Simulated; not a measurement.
## By hand: energy of one form of C over another

We look at the energy of one form of C over another. The value is E(A) − E(B), in meV per atom.

A: C (P4₂/ncm), 12 atoms in the cell; this is a structure built by hand that this text hasn't matched to a measured one.
```
C
1.0
    3.41335     0.00000     0.00000
    0.00000     3.41335     0.00000
    0.00000     0.00000     6.06147
C
12
Cartesian
  2.83983   1.13316   2.17968
  0.57352   2.28020   2.17968
  0.57352   1.13316   5.21041
  2.83983   2.28020   5.21041
  2.28020   2.83983   3.88180
  1.13316   0.57352   3.88180
  1.13316   2.83983   0.85106
  2.28020   0.57352   0.85106
  0.00000   0.00000   3.03074
  1.70668   1.70668   0.00000
  1.70668   1.70668   3.03074
  0.00000   0.00000   0.00000
```

B: C (graphite, P6₃/mmc), 4 atoms in the cell. Conventional cell: a = b = 2.4650 Å, c = 6.7419 Å, α = β = 90.00°, γ = 120.00°.

The program with PAW potentials; structures come from PBE+D3(BJ) relaxations, nuclei static, no net charge. The program runs with its default PAW set. Other levels take these structures. The lattices are those relaxed with PBE+D3(BJ), so at other levels the solids can be strained, which adds to the spread. The r2SCAN energies are given without their D4 dispersion term; LDA was run without one. No phonons were computed, so the higher form may be unstable once its symmetry is let go.

Total energies of the cells in eV, at zero smearing width. They compare only within one column; the weights balance every element.

```
cell             atoms  weight       r2SCAN          LDA
---------------  -----  ------  -----------  -----------
A: C (P4₂/ncm)      12      +1  -3017.22659  -2914.34399
B: C (graphite)      4      −3  -1006.66207   -971.91362
```

r2SCAN: (-3017.22659) − 3 × (-1006.66207) = 2.760 eV; dividing by 12 atoms gives 230 meV/atom.

LDA: (-2914.34399) − 3 × (-971.91362) = 1.397 eV; dividing by 12 atoms gives 116 meV/atom.

What follows from the r2SCAN value: Against the thermal energy at 300 K, k_BT = 25.9 meV, the difference of 230.0 meV per atom is 8.9 k_BT. To turn the order at 1000 K, where k_BT = 86.2 meV, the higher one would need 2.7 k_B per atom more entropy.
